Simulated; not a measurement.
## The (111) surface of orthorhombic SnS in its 1x1 cell (cut with top plane Sn, bottom plane Sn), relaxed from an ideal cut (the real face may reconstruct), outermost plane spacing 1.45 Å in the ideal cut (one of several cuts of this face), with 2 Sn a cell over the bulk's ratio (in the relaxation 2 Sn–Sn, 10 S–Sn bonds formed)

Computed with PBE with D3(BJ) dispersion (plane waves to 420 eV, PAW).

Set-up: 34 atoms, S16Sn18, 12.7 Å thick at the start; mesh 5x3x1; 0.025 eV smearing; dipole correction on; all atoms relaxed; symmetry of the start imposed; no spin (no spin-polarised run to compare, though such a face may carry moments), no spin-orbit, no U. The slab shows no gap over 0.04 eV on its mesh.

```yaml
ionisation potential (bulk valence edge below the top vacuum level): 3.98 eV
energy_released_by_relaxation: 2.23 eV
cost: very roughly 60 core-minutes
```
